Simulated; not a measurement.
A run: Cu with a change (tensor shear ε_xy = +2.00 %); PBE, spin-orbit coupling left out.

Input:

Input:
```yaml
crystal:
  lattice:
    - [0.0362987415, 1.8149370741, 1.8149370741]
    - [1.8149370741, 0.0362987415, 1.8149370741]
    - [1.8512358155, 1.8512358155, 0]
  atoms:
    - { symbol: Cu, position: [0, 0, 0] }
basis: { ecutwfc: 420, ecutrho_ratio: 4, xc_grid: 2, fft_grid_basis: typed }
kpoints: { mp_grid: { grid: [31, 31, 31] } }
hamiltonian:
  xc: pbe
  dispersion: none
  pseudopotentials: { kind: paw }
scf: { occupations: { method: fermi_dirac, width: 0.1 }, convergence: { dr2_threshold: 0.0000000001 } }
relax: { f_tol: 0.005, max_steps: 50 }
output: { forces: true, stress: true }
checkpoint: { write: state.ck, write_every: 1000 }
```

Output (explanatory and most iteration lines left out):

```
Relaxation: its limit of steps is 50 (relax.max_steps)
Pseudopotential: Cu, paw, valence charge 19
Crystal: 1 atoms, lattice volume = 11.952 Å³
Basis set: ecut = 420 eV, 255 PW (Γ), exchange–correlation on 36×36×36 points (8 copies of the dense FFT grid, shifted against one another)
Bands: 14, of which v1, the nominal top of the filled ones, is band 10 counted from 1 (9 counted from 0)
Symmetry: 8 space group operations
Space group: Immm (ITA 71), of the structure as read, at distance tolerance 2.3e-5 Å
k-points: 4096 of 29791
Functional: x = pbe(κ = 0.804, μ = 0.2195149727645171), c = pbe(β = 0.06672455060314922)
SCF iter   1: F=—  HF=-6625.174385 eV  |F-HF|=—  |Δ(HF+E_count)|=         —  Δρ=7.11e-4  dr2=1.21e-5  ethr=1.77e-3  ⟨swp⟩=5.3  Hψ=285746  notcnv=0
SCF iter   2: F=—  HF=-6625.174509 eV  |F-HF|=—  |Δ(HF+E_count)|=   1.24e-4  Δρ=3.80e-4  dr2=4.18e-6  ethr=6.39e-8  ⟨swp⟩=3.1  Hψ=149009  notcnv=0
SCF 1 converged in 6 iterations: F = -6625.174523 eV  dr2 = 1.63e-12
relax step   1: F+E_penalty+E_count = -6625.17452266 eV  Δ(F+E_penalty+E_count) = +0.000e0 eV  max|allowed force component| = 0.000e0 eV/Å  Δτ_max = 0.0000 Å  (6 SCF iters, accepted)
SCF converged after 6 iterations
Free energy (F): -6625.174523 eV
Internal energy: -6625.164323 eV  (E = F + TS)
E sigma→0 (E₀):  -6625.169423 eV
Entropy (-TS):   -0.010199 eV (-10.199 meV/atom)
Fermi energy:    16.533600 eV
--- Forces (eV/Å), atoms counted from 1 ---
  atom   1  Cu     0.00000000     0.00000000     0.00000000
--- Stress (GPa, compression-positive) ---
        0.385274      -3.174558       0.000000
       -3.174558       0.385274       0.000000
        0.000000       0.000000      -0.018607
  P = ⅓ Tr σ = 0.2506 GPa (2.506 kbar)
--- Relaxed structure (1 steps of the walk, 1 accepted, 0 SCFs on fresh bases) ---
  atoms:
    - { symbol: Cu, position: [0.0, 0.0, 0.0] }
```

The cells carry an imposed strain or load. No phonon test of stability was made. All final runs are without spin polarisation. The cell was made from Cu in the fcc (Cu type) structure (space group Fm-3m, No. 225) by this change: tensor shear ε_xy = +2.00 %.
